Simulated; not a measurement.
The reference is a 20-atom supercell of KTaO3 in the cubic perovskite structure (space group Pm-3m, No. 221; a = 4.024 Å) at its relaxed geometry.

(Cell as relaxed with PBE.)

Levels (PAW): PBE (420 eV, no spin-orbit coupling); PBEsol (420 eV, spin-orbit coupling left out).

Each level relaxes its own structure.

The change: one Li atom is added in an open site, starting 1.74 Å from the nearest host atom, atoms relaxed at fixed cell, starting from a slightly rattled geometry.

```tsv
quantity	PBE	PBEsol
total moment of the cell	0.0 μB	…
final site of the added atom	4 O at 1.93 Å (square planar)	…
gap of the supercell	zero	…
largest displacement of a host atom from its site in the perfect cell	0.29 Å	…
pressure	4.0 GPa	…
```

Problem. What does PBEsol give?

Solution. 
- total moment of the cell, PBEsol: 0.0 μB
- final site of the added atom, PBEsol: 4 O at 1.92 Å (square planar)
- gap of the supercell, PBEsol: zero
- largest displacement of a host atom from its site in the perfect cell, PBEsol: 0.28 Å
- pressure, PBEsol: 4.1 GPa

They disagree on the final site of the added atom; the two agree on the total moment of the cell and gap of the supercell. Neither level is exact; PBEsol is the comparison here, not a measurement.

The magnetic state is the one reached from the starting moments; the real material's order can differ, and small cells can't hold many antiferromagnetic ones. In so small a cell the defect repeats every few ångströms: this is an ordered compound, not a dilute defect. A case with no gap was solved on a k-mesh chosen for an insulator, which is coarse for it. With Ta present, leaving out spin-orbit coupling can change the band edges. Seeded moments were not kept for Li interstitial (started 1.74 Å from the nearest host atom) and Li interstitial (started 1.73 Å from the nearest host atom). No Hubbard U is applied, and correlation can decide whether such a compound is a metal.
